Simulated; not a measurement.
Structure of molten Si$_{21}$Ge$_{3}$O$_{47}$ (periodic cell): The frame is taken from the liquid, at a set temperature of 3400 K (mean kinetic temperature of the stretch 3293 K), run with the CHGNet potential and a short-range wall. O atoms were pushed apart under 1.9 Å during the dynamics, to hinder bonds among them. The volume is set by the preparation, not predicted. It is a model cell: composition and starting density were chosen by hand, and all elements were melted together. Formal charges leave 2 electrons over. Levels lie close to the Fermi energy in this frame, and no moments were tried. The stretch lasted under a few ps.

```
Ge3O47Si21
1.0
   10.08352     0.00000     0.00000
    0.00000    10.08352     0.00000
    0.00000     0.00000    10.08352
Si Ge O
21 3 47
Direct
  0.75892   0.27348   0.75345
  0.50652   0.84476   0.01418
  0.72112   0.90927   0.21855
  0.77194   0.45073   0.54281
  0.23510   0.94745   0.98610
  0.32433   0.71092   0.49590
  0.99235   0.13590   0.55580
  0.97669   0.78383   0.09483
  0.91094   0.37187   0.01691
  0.12900   0.53635   0.25255
  0.41175   0.88499   0.73756
  0.11504   0.23320   0.34426
  0.61549   0.64580   0.37702
  0.30256   0.32813   0.58207
  0.53451   0.14828   0.63857
  0.07226   0.86372   0.54501
  0.19366   0.44976   0.98498
  0.21117   0.49623   0.71761
  0.61443   0.40292   0.18151
  0.10347   0.18161   0.05692
  0.66952   0.21758   0.37017
  0.88009   0.83020   0.79912
  0.53220   0.55326   0.95142
  0.95025   0.62063   0.66795
  0.62679   0.92101   0.10203
  0.99244   0.20375   0.41511
  0.94495   0.22636   0.07669
  0.24192   0.57530   0.40208
  0.75116   0.40554   0.10295
  0.34817   0.76098   0.65455
  0.73133   0.05935   0.31378
  0.48748   0.98288   0.64952
  0.47354   0.71631   0.43102
  0.66067   0.38303   0.68035
  0.34323   0.49793   0.61715
  0.25110   0.28747   0.44624
  0.29100   0.91731   0.82479
  0.56720   0.28660   0.29243
  0.00907   0.70187   0.53327
  0.81106   0.68492   0.71671
  0.03998   0.66720   0.21333
  0.58565   0.17217   0.50247
  0.67576   0.78841   0.32835
  0.09903   0.03813   0.97468
  0.01056   0.98716   0.46883
  0.79396   0.33153   0.41139
  0.23896   0.48505   0.13632
  0.85205   0.33093   0.87602
  0.50705   0.68969   0.08287
  0.88398   0.88898   0.16351
  0.15797   0.14088   0.20955
  0.73589   0.59370   0.48942
  0.42500   0.25427   0.65164
  0.52518   0.41133   0.05770
  0.21792   0.83095   0.44879
  0.37008   0.95989   0.05645
  0.11870   0.62013   0.75242
  0.02777   0.87153   0.69174
  0.84816   0.15547   0.62461
  0.03295   0.47416   0.98615
  0.66818   0.16524   0.78928
  0.17893   0.33428   0.69351
  0.60583   0.53844   0.25448
  0.13828   0.83122   0.03798
  0.20390   0.27308   0.96825
  0.93131   0.45398   0.59036
  0.28595   0.51050   0.86940
  0.92277   0.73782   0.94387
  0.52107   0.81358   0.85120
  0.09722   0.35710   0.25567
  0.12394   0.11954   0.64616
```

These are PBE, scalar-relativistic without spin-orbit coupling (plane waves to 420 eV, PAW) values and carry that method's errors. Sampling: the zone centre alone; Fermi-Dirac width 0.1 eV; no spin polarisation. One k-point is coarse where levels lie close to the Fermi energy, as here: forces can move by some tenths of an eV/Å on a denser mesh.

Q: What static pressure (without the ions' kinetic part) does the frame have on this sampling and cutoff?

A: 1.37 GPa

Q: Give the DFT forces beside those of the CHGNet potential, and the mean absolute difference of the components.

A: 
```tsv
atom	Fx	Fy	Fz	Fx CHGNet	Fy CHGNet	Fz CHGNet
Si1	5.53	2.61	-1.72	5.88	2.51	-1.90
Si2	-0.93	-0.44	1.45	-0.79	-0.55	1.43
Si3	3.46	1.27	6.29	3.69	1.27	6.67
Si4	0.47	-4.42	-0.56	0.96	-4.39	-0.40
Si5	-3.55	-1.82	-4.12	-4.14	-1.91	-4.24
Si6	-1.37	-0.47	-1.32	-1.59	-0.59	-1.40
Si7	-0.78	-3.26	2.05	-0.89	-3.40	1.64
Si8	5.54	-1.09	-1.42	5.58	-1.19	-2.06
Si9	-4.16	-0.92	1.37	-4.07	-0.57	1.20
Si10	3.89	-1.21	1.85	4.04	-1.32	2.31
Si11	0.10	-4.60	1.48	-0.30	-4.86	1.21
Si12	8.63	0.71	-4.03	8.40	1.17	-4.39
Si13	-0.06	1.92	-0.42	0.09	1.86	-0.22
Si14	0.26	1.38	2.79	0.51	1.68	2.88
Si15	1.33	-4.23	5.77	1.43	-3.89	5.82
Si16	1.79	-3.65	-4.42	1.53	-3.67	-3.87
Si17	1.23	-3.21	1.96	1.43	-2.92	1.80
Si18	2.27	0.01	1.72	1.96	0.69	1.78
Si19	0.80	-1.42	0.76	1.12	-1.28	1.00
Si20	-0.01	-1.78	1.07	-0.16	-2.05	0.80
Si21	7.10	-6.25	4.43	7.31	-5.97	4.41
Ge22	-0.35	2.84	0.31	-0.12	2.06	0.11
Ge23	-0.26	0.76	-0.45	-0.28	0.61	0.19
Ge24	5.78	-3.77	-2.32	5.27	-2.72	-2.00
O25	-2.93	0.01	-4.20	-3.23	-0.02	-4.40
O26	-4.60	0.46	2.23	-4.54	0.26	2.43
O27	1.59	0.33	-0.05	1.78	0.42	0.17
O28	-1.34	0.54	-1.59	-1.54	0.46	-1.85
O29	5.83	-0.40	-1.29	5.85	-0.67	-0.89
O30	0.40	-1.18	-1.64	0.58	-1.16	-1.68
O31	-1.00	0.47	-1.00	-1.23	0.33	-1.24
O32	2.16	4.92	-1.67	2.33	5.26	-1.69
O33	0.73	-1.86	0.02	0.65	-1.95	0.16
O34	3.52	1.97	-3.02	3.39	2.31	-2.91
O35	-0.99	-1.17	-0.65	-1.16	-1.36	-0.61
O36	-1.85	-2.16	-3.93	-1.94	-2.36	-4.11
O37	-3.27	2.14	3.35	-3.08	2.39	3.75
O38	-4.07	3.80	-5.74	-4.09	4.00	-6.11
O39	0.89	2.14	-3.06	0.76	1.84	-2.99
O40	-3.65	1.47	2.15	-3.53	1.29	2.16
O41	-1.32	-0.28	-1.09	-1.39	-0.37	-1.13
O42	2.89	0.16	-4.61	3.04	-0.13	-4.63
O43	1.63	1.31	-1.94	1.88	1.40	-2.23
O44	1.01	3.15	0.15	1.10	3.64	0.12
O45	-0.80	-0.02	0.42	-0.69	-0.04	0.23
O46	-3.36	0.64	1.40	-3.66	0.78	1.34
O47	0.24	2.29	-0.88	0.59	2.70	-1.44
O48	-1.16	0.03	-3.22	-1.30	0.01	-3.58
O49	-0.54	1.85	-1.76	-0.64	1.97	-2.01
O50	-2.37	0.33	1.15	-2.69	0.44	1.35
O51	-0.08	-0.29	0.78	0.11	-0.81	0.94
O52	-2.96	0.87	-1.65	-3.30	1.13	-1.91
O53	-2.05	0.82	1.23	-2.24	0.54	1.35
O54	-3.54	-0.66	-2.15	-3.91	-0.60	-2.60
O55	-0.95	0.32	2.03	-1.11	0.44	2.21
O56	4.94	-1.47	1.29	5.14	-1.40	1.36
O57	-3.04	-0.57	-1.14	-2.94	-0.90	-1.34
O58	-1.06	0.48	5.12	-0.61	0.72	4.52
O59	-0.10	2.23	1.75	-0.28	2.39	2.00
O60	-1.47	0.27	0.19	-1.28	-0.03	0.44
O61	-7.58	-5.90	0.04	-7.65	-6.29	0.15
O62	-0.15	2.29	-0.05	-0.14	2.37	-0.10
O63	-0.09	3.05	3.95	-0.12	2.81	3.98
O64	-1.74	-2.93	2.03	-1.49	-3.28	2.23
O65	-0.60	2.74	0.84	-0.58	2.78	0.81
O66	-1.60	0.97	1.23	-1.44	0.70	1.31
O67	0.08	-0.59	0.45	0.11	-0.85	0.68
O68	-0.12	-0.46	2.09	-0.03	-0.50	2.17
O69	-0.16	1.67	0.87	-0.13	1.66	0.91
O70	-1.94	7.22	-0.56	-2.34	7.02	0.01
O71	-0.19	0.04	-0.41	0.12	0.11	-0.13
```
(forces in eV/Å)
Mean absolute difference 0.207 eV/Å against an r.m.s. DFT component of 2.57 eV/Å.
